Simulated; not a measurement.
CsCl-type CoGa, treated with HSE06 (plane waves, PAW).

Run with plane-wave cutoff 520 eV, 12×12×12 k mesh, Fermi–Dirac smearing of a width set by the program, no spin polarisation, scalar-relativistic PAW data made under PBE.

Computed at the level's own relaxed cell.

Elastic tensor (GPa, Voigt notation, ions relaxed):

```
  315.3   147.7   147.7     0.0     0.0     0.0
  147.7   315.3   147.7     0.0     0.0     0.0
  147.7   147.7   315.3     0.0     0.0     0.0
    0.0     0.0     0.0   118.2     0.0     0.0
    0.0     0.0     0.0     0.0   118.2     0.0
    0.0     0.0     0.0     0.0     0.0   118.2
```

Worked from these constants: the tetragonal shear constant is C′ = (C11 − C12)/2 = 83.8 GPa against C44 = 118.2 GPa, so the tetragonal shear is the softer. The Zener ratio C44/C′ is 1.41 (1 for an isotropic solid), and the Cauchy pressure C12 − C44 is 29.5 GPa. With C11 + 2C12 = 610.7 GPa all three Born conditions hold; they don't test modes at the zone boundary.

Note: hybrids on metals are sensitive to the k mesh.

Computed values are for the static lattice.

The program is an electronic-structure code.
